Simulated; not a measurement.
VPbO3, magnetic orders

Base system: VPbO$_{3}$ (space group P4mm, No. 99; a = 3.7749 Å, c = 4.7506 Å; ferromagnetic).

Each order is relaxed in cell and atoms; arrows give the starting signs on the magnetic atoms.

Method: PBEsol+U (U_eff on d states: V 3.25 eV) (PAW, no spin-orbit coupling).

Notes on the quantities. energy relative to the base: σ→0; for the non-magnetic run to 0.01 eV only, as its k-mesh is denser; space group: of the atoms, moments ignored; gap character: in this cell's own zone, which can be folded.

```tsv
change	energy relative to the base	band gap	space group	volume per atom	gap character
base	0 meV/atom	1.23 eV	P4mm (No. 99)	13.54 Å³	–
↑↓ start, q = (0, 1/2, 1/2), 10 atoms	-2 meV/atom	___	Pmm2 (No. 25)	___	indirect, Z–A₀ (20 % along) → Z
↑↓ start, q = (0, 0, 1/2), 10 atoms	0 meV/atom	1.53 eV	P4mm (No. 99)	13.53 Å³	indirect, A → X–M (86 % along)
↑↓ start, q = (1/2, 1/2, 0), 10 atoms	-3 meV/atom	1.88 eV	P4mm (No. 99)	13.47 Å³	indirect, M–Γ (14 % along) → Z
↑↓ start, q = (1/2, 1/2, 1/2), 10 atoms	-3 meV/atom	1.94 eV	P4mm (No. 99)	13.48 Å³	indirect, k = (0.111, -0.111, 0.444) in the run's primitive reciprocal basis → Γ
non-magnetic	+0.14 eV/atom	zero	P4mm (No. 99)	12.87 Å³	–
↑↓ start, q = (0, 1/2, 0), 10 atoms	-2 meV/atom	1.56 eV	Pmm2 (No. 25)	13.50 Å³	indirect, R → k = (1/3, 0, 0) in the run's primitive reciprocal basis
```

### Question
Complete the table.

### Answer

- ↑↓ start, q = (0, 1/2, 1/2), 10 atoms, band gap: 1.59 eV
- ↑↓ start, q = (0, 1/2, 1/2), 10 atoms, volume per atom: 13.51 Å³

The magnetic state is the one reached from the starting moments; the real material's order can differ, and small cells can't hold many antiferromagnetic ones. Spin-orbit coupling, missing from the scalar runs, can matter with Pb. Stability against distortions was not tested. Spin-polarised in the final run: ↑↓ start, q = (0, 1/2, 1/2), 10 atoms, base, ↑↓ start, q = (0, 0, 1/2), 10 atoms, ↑↓ start, q = (1/2, 1/2, 0), 10 atoms, ↑↓ start, q = (1/2, 1/2, 1/2), 10 atoms and ↑↓ start, q = (0, 1/2, 0), 10 atoms; the other runs are not. The U values are a database's picks, fitted on other projectors than the ortho-atomic ones used here. k-point labels follow each cell's own Brillouin zone.
